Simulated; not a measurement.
Start of a relaxation of Ru 9R (hch) (a stacking that need not occur in nature):

```yaml
crystal:
  lattice:
    - [2.69534, 0.00000, 0.00000]
    - [-1.34767, 2.33423, 0.00000]
    - [0.00000, 0.00000, 19.80663]
  atoms:
    - { symbol: Ru, position: [0.00000, 0.00000, 0.00000] }
    - { symbol: Ru, position: [0.66667, 0.33333, 0.11111] }
    - { symbol: Ru, position: [0.33333, 0.66667, 0.22222] }
    - { symbol: Ru, position: [0.66667, 0.33333, 0.33333] }
    - { symbol: Ru, position: [0.33333, 0.66667, 0.44444] }
    - { symbol: Ru, position: [0.00000, 0.00000, 0.55556] }
    - { symbol: Ru, position: [0.33333, 0.66667, 0.66667] }
    - { symbol: Ru, position: [0.00000, 0.00000, 0.77778] }
    - { symbol: Ru, position: [0.66667, 0.33333, 0.88889] }
```

Level of theory: PBE (plane waves to 420 eV, PAW). Scalar-relativistic, without spin–orbit coupling; the runs are not spin-polarised. Its k-point mesh 27×27×5, Fermi–Dirac width 0.1 eV.

Held fixed: nothing of the cell; free forces relaxed under 0.01 eV/Å.

Question: What does it relax into, and how much energy is released?

Answer: The energy falls by 0.139 eV, and the end has space group R-3m, which the start had and the run cannot lower.

```yaml
crystal:
  lattice:
    - [2.71745, 0.00000, 0.00000]
    - [-1.35873, 2.35338, 0.00000]
    - [0.00000, 0.00000, 19.43832]
  atoms:
    - { symbol: Ru, position: [0.00000, 0.00000, 0.99846] }
    - { symbol: Ru, position: [0.66667, 0.33333, 0.11111] }
    - { symbol: Ru, position: [0.33333, 0.66667, 0.22376] }
    - { symbol: Ru, position: [0.66667, 0.33333, 0.33179] }
    - { symbol: Ru, position: [0.33333, 0.66667, 0.44444] }
    - { symbol: Ru, position: [0.00000, 0.00000, 0.55710] }
    - { symbol: Ru, position: [0.33333, 0.66667, 0.66513] }
    - { symbol: Ru, position: [0.00000, 0.00000, 0.77778] }
    - { symbol: Ru, position: [0.66667, 0.33333, 0.89043] }
```
